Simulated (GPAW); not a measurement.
## σxx against uniaxial strain in fluorite-structure AuAl2 (space group 225): C11 (GPAW, PBE)

```
AuAl2
1.0
    0.00000     3.03367     3.03367
    2.98816     0.00000     3.03367
    2.98816     3.03367     0.00000
Al Au
2 1
Direct
  0.25000   0.25000   0.25000
  0.75000   0.75000   0.75000
  0.00000   0.00000   0.00000
```

Level of theory: PBE, GPAW PAW datasets PBE (gpaw-data 1.0.1) (plane waves; GPAW). Settings: mode = pw; ecut = 585 eV; xc = PBE; kpts = 18 18 18; mesh shift (steps) = 0 0 0; occupations.name = fermi-dirac; occupations.width = 0.05 eV; nbands = -11; convergence.density = 1e-06 e/electron; convergence.energy = 1e-06 eV/electron; symmetry.symmorphic = false; symmetry.tolerance = 0.0005; maxiter = 120. The cell above is the first row's. The rows stretch one cube axis (x) by the strain ε and hold the other two. Stress is positive in tension. In all rows fractional positions and the k mesh are held.

| ε (%) | σxx (GPa) |
|---|---|
| -1.5 | -2.20 |
| -1.0 | -1.44 |
| -0.5 | -0.71 |
| 0.0 | -0.01 |
| 0.5 | 0.67 |
| 1.0 | 1.33 |
| 1.5 | 1.97 |
| 2.0 | ? |

Problem. Fit σxx against ε with a parabola, and predict the withheld value at ε = 2.0.

Solution. Least squares gives σxx = -0.009 + 1.3879·ε - 0.0471·ε². Residuals (row less fit): -0.003, 0.004, 0.005, -0.001, -0.003, -0.002, 0.003; standard error 0.004 (degrees of freedom: 4). The slope at ε = 0, 1.3879 GPa per cent, gives C11 ≈ 100 × 1.3879 = 139 GPa, for the static lattice. At the withheld row, σxx = -0.009 + 1.3879 × 2.0 - 0.0471 × 2.0² = 2.578 GPa. The calculation gives 2.59 GPa, 0.012 GPa above the prediction (0.3 % of the range of σxx in the table). The row lies outside the fitted rows, so this is an extrapolation. From the scatter of the fitted rows alone, a prediction at this place has a standard error of 0.008 GPa, so the miss is 1.5 times that.

Carrying the step between the two nearest rows on in a straight line would have given 2.61, off by 0.02; series whose last step already gives the withheld value aren't shown. The reference cell has the volume at which an earlier scan in this program and functional put its minimum by a fit. The runs keep the symmetry of the cell, so they don't test it for distortions. The unstrained cell stands at a pressure of 0.01 GPa, and the constants belong to that pressure. By symmetry this strain leaves no force on the atoms; the largest in the rows is 0.000 eV/Å. Spin-orbit coupling is off. Without a gap such slopes are sensitive to mesh and smearing. Cutoffs and mesh are single choices, not tested for convergence of this quantity. Series with a scatter that would blur these digits, or in which a gap closes, are not shown. Strain series were run only where this level's volume lies within 10 % of a first guess from the measured size.
